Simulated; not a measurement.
## (CdS)6/(CdSe)6 wurtzite (0001) superlattice on CdS -1.0%

A (0001) superlattice of 6 layers of CdS and 6 of CdSe (both in the wurtzite type), in-plane lattice that of CdS strained by -1 %; the cell holds Cd12S6Se6. Offsets are the edge of CdSe less that of CdS.

Methods: PBE (plane waves to 420 eV, PAW); r2SCAN (plane waves to 500 eV, PAW); HSE06 (plane waves to 420 eV, PAW); HSE06 with spin-orbit coupling (plane waves to 420 eV, PAW). Geometries and values that name no level are of the first. Values not marked SOC have no spin–orbit coupling; PBE gaps are too small against experiment. Its k-point mesh 9×9×1, Fermi–Dirac width 0.01 eV. HSE06 ran on meshes of its own (6×6×1, 6×6×3); its edges and gaps are taken over the mesh and over extra points off it, mostly where PBE has its edges.

| Quantity | Result |
|---|---|
| period | 43.09 Å |
| in-plane lattice vector | 4.154 Å |
| strain of bulk CdS held on this lattice, in plane and along the normal | -1.00 %, then +0.87 % |
| strain of bulk CdSe held on this lattice, in plane and along the normal | -5.21 %, then +4.43 % |
| PBE gap of the superlattice over the mesh and listed points off it | 0.41 eV |
| slope of the mean potential energy in CdS | +1.3 MV/cm × e |
| slope of the mean potential energy in CdSe | -1.2 MV/cm × e |
| HSE06 gap of the superlattice over the mesh and listed points off it | 1.29 eV |
| r2SCAN gap of the superlattice over the mesh and listed points off it | 0.84 eV |
| HSE06+SOC gap of the superlattice over the mesh and listed points off it | 1.15 eV |
| valence offset, CdSe less CdS (PBE) | +0.67 eV |
| conduction offset, CdSe less CdS (PBE) | -0.07 eV |
| alignment (PBE) | type I (straddling) |
| valence offset, CdSe less CdS (HSE06 edges on the PBE line-up) | +0.74 eV |
| conduction offset, CdSe less CdS (HSE06 edges on the PBE line-up) | -0.10 eV |
| alignment (HSE06 edges on the PBE line-up) | type I (straddling) |

```xyz
24
Lattice="4.1543 0.0000 0.0000 -2.0772 3.5978 0.0000 0.0000 0.0000 43.0901" Properties=species:S:1:pos:R:3 pbc="T T T"
Cd     0.0000     2.3985     0.0882
S      0.0000     2.3985     2.6387
Cd     2.0772     1.1993     3.5261
S      2.0772     1.1993     6.0850
Cd     0.0000     2.3985     6.9721
S      0.0000     2.3985     9.5310
Cd     2.0772     1.1993    10.4179
S      2.0772     1.1993    12.9768
Cd     0.0000     2.3985    13.8636
S      0.0000     2.3985    16.4227
Cd     2.0772     1.1993    17.3098
S      2.0772     1.1993    19.8693
Cd     0.0000     2.3985    20.7558
Se     0.0000     2.3985    23.4257
Cd     2.0772     1.1993    24.5000
Se     2.0772     1.1993    27.1608
Cd     0.0000     2.3985    28.2357
Se     0.0000     2.3985    30.8965
Cd     2.0772     1.1993    31.9715
Se     2.0772     1.1993    34.6321
Cd     0.0000     2.3985    35.7072
Se     0.0000     2.3985    38.3679
Cd     2.0772     1.1993    39.4426
Se     2.0772     1.1993    42.1029
```
